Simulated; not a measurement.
Step by step: energy of one form of C over another

This concerns the energy of one form of C over another. The value is E(A) − E(B), in meV per atom.

A: C (Pn-3m), 24 atoms in the cell; this is a structure built by hand that this text hasn't matched to a measured one.
```xyz
24
Lattice="6.0805 0.0000 0.0000 0.0000 6.0805 0.0000 0.0000 0.0000 6.0805" Properties=species:S:1:pos:R:3 pbc="T T T"
C      3.5668     4.5603     5.5539
C      3.5668     5.5539     4.5603
C      4.5603     3.5668     5.5539
C      4.5603     5.5539     3.5668
C      5.5539     3.5668     4.5603
C      5.5539     4.5603     3.5668
C      0.5265     1.5201     3.5668
C      0.5265     2.5137     4.5603
C      1.5201     0.5265     3.5668
C      1.5201     2.5137     5.5539
C      2.5137     0.5265     4.5603
C      2.5137     1.5201     5.5539
C      0.5265     3.5668     1.5201
C      0.5265     4.5603     2.5137
C      1.5201     3.5668     0.5265
C      1.5201     5.5539     2.5137
C      2.5137     4.5603     0.5265
C      2.5137     5.5539     1.5201
C      3.5668     0.5265     1.5201
C      3.5668     1.5201     0.5265
C      4.5603     0.5265     2.5137
C      4.5603     2.5137     0.5265
C      5.5539     1.5201     2.5137
C      5.5539     2.5137     1.5201
```

B: C (graphite, P6₃/mmc), 4 atoms in the cell. Conventional cell: a = 2.4650 Å, b = 2.4650 Å, c = 6.7411 Å, α = 90.00°, β = 90.00°, γ = 120.00°.

Setting: static, neutral cells (PAW) whose structures rest at the PBE+D3(BJ) level. The program runs with its PAW set soft_1. Other levels take these structures. The lattices are those relaxed with PBE+D3(BJ), so at other levels the solids can be strained, which adds to the spread. Larger cells are relaxed from a start prepared with the learned potential CHGNet, on a coarser mesh till forces fall under 0.03 eV/Å, which some starts already meet. Space groups of crystals are read within 0.01 Å. No phonons were computed, so the higher form may be unstable once its symmetry is let go.

Total energies of the cells in eV, at zero smearing width. They compare only within one column; the weights balance every element.

| cell | atoms | weight | PBE+D3(BJ) | LDA |
|---|---|---|---|---|
| A: C (Pn-3m) | 24 | +1 | -6020.41518 | -5826.03140 |
| B: C (graphite) | 4 | −6 | -1004.33948 | -971.92984 |

PBE+D3(BJ): (-6020.41518) − 6 × (-1004.33948) = 5.622 eV; dividing by 24 atoms gives 234 meV/atom.

LDA: (-5826.03140) − 6 × (-971.92984) = 5.548 eV; dividing by 24 atoms gives 231 meV/atom.

What follows from the PBE+D3(BJ) value: Against the thermal energy at 300 K, k_BT = 25.9 meV, the difference of 234.2 meV per atom is 9.0 k_BT. To turn the order at 1000 K, where k_BT = 86.2 meV, the higher one would need 2.7 k_B per atom more entropy.
